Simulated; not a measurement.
Base system: Mg2Sn (space group Fm-3m, No. 225; a = 6.816 Å). Axes: x, y, z lie along the cube axes.

Level of theory: Kohn–Sham DFT with the PBE functional, run with PAW and 420 eV plane waves, without spin-orbit coupling.

For the base:

The pressure is 0.0 GPa. The shortest interatomic distance is 5.577 bohr and the band gap comes out as zero.

Modification: the cell is stretched by 1.58 % along x with no lateral relaxation; the atoms relax in the strained cell.

Question: What does the calculation give for the energy relative to the base, pressure, shortest interatomic distance and band gap after the change?

Answer: The energy goes up by 1.4 meV/atom; the pressure (mean of the normal stresses, compression positive) goes from zero to -0.6 GPa; the shortest interatomic distance rises by 0.030 bohr (5.577 bohr → 5.607 bohr); the band gap remains zero.

Whether these cells are dynamically stable was not tested.
